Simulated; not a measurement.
```yaml
crystal:
  lattice:
    - [3.02767, 0.00000, 0.00000]
    - [-1.51383, 2.62204, 0.00000]
    - [0.00000, 0.00000, 34.61329]
  atoms:
    - { symbol: Cd, position: [0.00000, 0.00000, 0.00000] }
    - { symbol: Cd, position: [0.33333, 0.66667, 0.08350] }
    - { symbol: Cd, position: [0.00000, 0.00000, 0.16673] }
    - { symbol: Cd, position: [0.33333, 0.66667, 0.25000] }
    - { symbol: Cd, position: [0.00000, 0.00000, 0.33327] }
    - { symbol: Cd, position: [0.33333, 0.66667, 0.41650] }
    - { symbol: Cd, position: [0.00000, 0.00000, 0.50000] }
    - { symbol: Cd, position: [0.66667, 0.33333, 0.58350] }
    - { symbol: Cd, position: [0.00000, 0.00000, 0.66673] }
    - { symbol: Cd, position: [0.66667, 0.33333, 0.75000] }
    - { symbol: Cd, position: [0.00000, 0.00000, 0.83327] }
    - { symbol: Cd, position: [0.66667, 0.33333, 0.91650] }
```

Computed with PBE (plane waves to 420 eV, PAW). Scalar-relativistic, without spin–orbit coupling. Its k-point mesh 27×27×4, Fermi–Dirac width 0.1 eV.

Problem. This stack holds a planar fault. Which, and at what energy?

Solution. 2 × I1 fault in 2H of Cd, layers chhhhhchhhhh; about 15 mJ/m² each.
